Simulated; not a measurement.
Base system: TiB₂ (space group P6/mmm, No. 191).

```yaml
crystal:
  lattice:
    - [3.01728, 0.00000, 0.00000]
    - [-1.50864, 2.61304, 0.00000]
    - [0.00000, 0.00000, 3.18495]
  atoms:
    - { symbol: Ti, position: [0.00000, 0.00000, 0.00000] }
    - { symbol: B, position: [0.33333, 0.66667, 0.50000] }
    - { symbol: B, position: [0.66667, 0.33333, 0.50000] }
```

Cartesian axes are those of the cell as printed.

Calculations: plane-wave PAW DFT at the PBEsol level (unnamed code 420 eV), no SOC, earlier PAW set.

Before the change:

```
Item                             Result
-----------------------------  --------
Shortest interatomic distance  174.2 pm
Pressure                        0.0 GPa
Band gap                           zero
```

Modification: the symmetric strain tensor [0.0260 -0.0009 -0.0007; -0.0009 -0.0024 -0.0017; -0.0007 -0.0017 -0.0092], atoms relaxed at fixed cell.

### Question
What happens to the shortest interatomic distance?

### Answer
The shortest interatomic distance is nearly the same (174.3 pm, against 174.2 pm before).

### Question
What does the calculation give for the energy relative to the base after the change?

### Answer
The energy goes up by 11 meV/atom.

### Question
How does this affect the pressure?

### Answer
The pressure (mean of the normal stresses, compression positive) goes from zero to -4.2 GPa.

### Question
Estimate the effect on the band gap.

### Answer
The band gap remains zero.

A case with no gap was solved on a k-mesh chosen for an insulator, which is coarse for it. Without a gap, meshes like the base's 13×13×10 leave anisotropic stresses uncertain by several tenths of a GPa, and small strain energies with them. Stability against distortions was not tested. The final runs are not spin-polarised.
